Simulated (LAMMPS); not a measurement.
One boundary with several potentials: a symmetric tilt boundary about [001] in W (bcc), boundary plane (430) of one grain on (4-30) of the other, Σ25.

The levels:
- EAM-type W_zhou.eam.alloy: classical force field (static), pair style eam/alloy, file W_zhou.eam.alloy (LAMMPS); Zhou et al, Acta Mater, 49, 4005 (2001)
- MEAM WL.meam: classical force field (static), pair style meam, file WL.meam (LAMMPS); Lee, Baskes, Kim, Cho. Phys. Rev. B, 64, 184102 (2001)
- MEAM library.meam-W: classical force field (static), pair style meam, file library.meam (library.meam-W) (LAMMPS); Baskes, Phys Rev B, 46, 2727-2742 (1992)
- SNAP W_2940_2017_2.snap: machine-learned potential (static), pair style snap, file W_2940_2017_2.snap (LAMMPS); Wood, M. A. and Thompson, A. P. "Quantum-Accurate Molecular Dynamics Potential for Tungsten" arXiv:1702.07042 [physics.comp-ph]

```
potential                     energy  excess volume  lattice constant
-------------------------  ---------  -------------  ----------------
EAM-type W_zhou.eam.alloy  2.06 J/m²         0.24 Å           3.165 Å
MEAM WL.meam               2.05 J/m²         0.21 Å           3.164 Å
MEAM library.meam-W        1.14 J/m²         0.35 Å           3.165 Å
SNAP W_2940_2017_2.snap    1.93 J/m²         0.20 Å           3.180 Å
```

Caution: the potential MEAM library.meam-W is a first-neighbour MEAM set with a 4 Å cutoff, used here without a parameter file and away from the static properties it was fitted to.

Caution (row MEAM library.meam-W): the lowest energy was reached by under three starts, so a lower structure may have been missed.
